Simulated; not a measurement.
Structure of molten IGZO (In6Ga6Zn14O32) (periodic cell): The frame is taken from the liquid, at a set temperature of 2300 K (mean kinetic temperature of the stretch 2294 K), run with the CHGNet potential and a short-range wall. O atoms were pushed apart under 1.9 Å during the dynamics, to hinder bonds among them. The volume is set by the preparation, not predicted. It is a model cell: composition and starting density were chosen by hand, and all elements were melted together. Levels lie close to the Fermi energy in this frame, and no moments were tried. The stretch lasted under a few ps.

```xyz
58
Lattice="8.9836 0.0000 0.0000 0.0000 8.9836 0.0000 0.0000 0.0000 8.9836" Properties=species:S:1:pos:R:3 pbc="T T T"
In     6.6357     2.2779     0.7163
In     5.8907     0.1220     7.8109
In     7.1047     5.2947     7.2613
In     1.2914     1.9012     8.6055
In     1.2092     8.7830     2.8443
In     0.9224     7.7086     8.6616
Ga     0.5569     4.6651     0.8142
Ga     8.0830     5.8903     3.4194
Ga     5.9850     4.6489     2.2456
Ga     5.0576     6.8258     4.4493
Ga     7.0096     8.4845     2.2835
Ga     3.3424     2.4333     2.7491
Zn     7.4113     7.9347     5.6256
Zn     3.0000     5.4365     6.8999
Zn     3.3537     4.6704     0.8962
Zn     2.4999     5.6046     3.8497
Zn     4.1206     3.3915     8.2602
Zn     0.4928     5.0590     5.7498
Zn     3.6188     7.8747     1.0243
Zn     2.0945     2.2063     5.4681
Zn     5.2423     0.7795     4.2329
Zn     8.1148     1.8347     5.9993
Zn     5.6797     3.3888     5.1456
Zn     8.5229     2.7470     3.3965
Zn     2.6799     8.3372     5.9205
Zn     5.9016     6.6671     8.9704
O      0.7909     1.4046     4.1607
O      0.6204     4.4427     3.1009
O      2.7963     7.2612     7.4234
O      6.4428     7.8461     3.9258
O      0.3251     5.7895     8.0777
O      8.4808     6.3814     5.2535
O      6.8901     4.4106     0.5353
O      1.9448     0.3009     0.7122
O      4.1234     2.5127     4.6969
O      7.2485     7.5712     7.5217
O      2.4538     3.1989     7.4893
O      8.6342     7.4787     2.3216
O      3.3401     0.5513     3.1898
O      4.9816     1.8342     8.6696
O      5.5573     5.3142     5.9073
O      2.2537     4.3637     5.3403
O      6.8986     4.1312     3.7471
O      6.4339     1.1480     6.0726
O      8.7513     3.1338     0.2851
O      5.3451     8.2545     0.9769
O      2.6447     7.5188     4.4733
O      4.9872     3.1042     1.9276
O      0.9626     0.6560     6.9109
O      4.7422     8.3725     5.6864
O      2.3388     2.9451     1.2862
O      8.4845     3.6575     6.1558
O      4.3400     5.0849     3.4262
O      4.3198     5.2705     8.5056
O      2.2691     6.8095     1.6652
O      7.2959     0.3703     0.4273
O      6.7706     6.2967     2.2249
O      7.2301     1.0806     2.8460
```

Level of theory: PBE, scalar-relativistic without spin-orbit coupling (plane waves to 420 eV, PAW). Sampling: the zone centre alone; Fermi-Dirac width 0.1 eV; no spin polarisation. One k-point is coarse where levels lie close to the Fermi energy, as here: forces can move by some tenths of an eV/Å on a denser mesh.

### Question
What static pressure (without the ions' kinetic part) does the frame have on this sampling and cutoff?

### Answer
6.03 GPa

### Question
Give the forces on the atoms.

### Answer

```csv
atom,Fx,Fy,Fz
In1,1.77,0.65,1.84
In2,-1.65,1.06,-0.21
In3,1.85,-1.41,-0.21
In4,-0.11,0.26,-0.43
In5,1.98,-0.48,0.28
In6,0.51,0.16,-0.65
Ga7,-0.43,0.35,0.54
Ga8,1.90,-0.73,0.72
Ga9,-2.08,-0.33,0.23
Ga10,-2.33,-2.24,1.35
Ga11,-0.04,-3.07,-3.81
Ga12,1.78,-1.33,0.78
Zn13,0.19,0.76,0.04
Zn14,0.00,-0.41,-0.42
Zn15,-2.12,0.86,4.11
Zn16,-0.32,0.18,-0.88
Zn17,1.43,-2.42,-1.72
Zn18,3.84,-1.05,0.53
Zn19,-1.56,0.58,0.67
Zn20,0.62,0.85,0.57
Zn21,-0.61,0.04,0.58
Zn22,2.01,-0.23,0.24
Zn23,0.25,1.70,-0.24
Zn24,-0.43,-0.04,0.00
Zn25,0.03,2.81,3.97
Zn26,-0.36,-0.68,1.52
O27,-0.35,0.90,0.33
O28,-1.01,1.83,-1.81
O29,-0.75,-0.08,1.63
O30,-0.05,0.75,1.36
O31,-0.09,-0.84,1.53
O32,-1.80,2.34,-1.94
O33,-0.89,1.36,-1.13
O34,-0.71,-1.42,0.52
O35,-1.18,-1.17,-0.66
O36,-0.14,-1.66,0.17
O37,-0.43,-0.05,-0.85
O38,2.12,1.16,0.29
O39,0.33,1.09,-1.10
O40,-0.59,-1.15,-1.78
O41,-0.56,0.27,-0.34
O42,-0.08,1.16,0.33
O43,2.00,-0.90,0.51
O44,0.44,0.42,-0.87
O45,0.44,-1.75,-0.01
O46,0.26,-0.85,-0.34
O47,-0.98,-3.50,-5.07
O48,-0.66,-0.23,-0.07
O49,-0.23,-0.24,-0.43
O50,-0.27,-0.60,0.47
O51,0.16,1.99,0.56
O52,-2.43,-1.81,1.24
O53,0.46,2.46,-0.29
O54,1.37,1.47,-0.94
O55,-0.61,-1.79,-0.33
O56,2.17,0.14,-0.72
O57,-1.99,-0.45,-1.61
O58,-0.08,5.35,1.99
```
(forces in eV/Å)
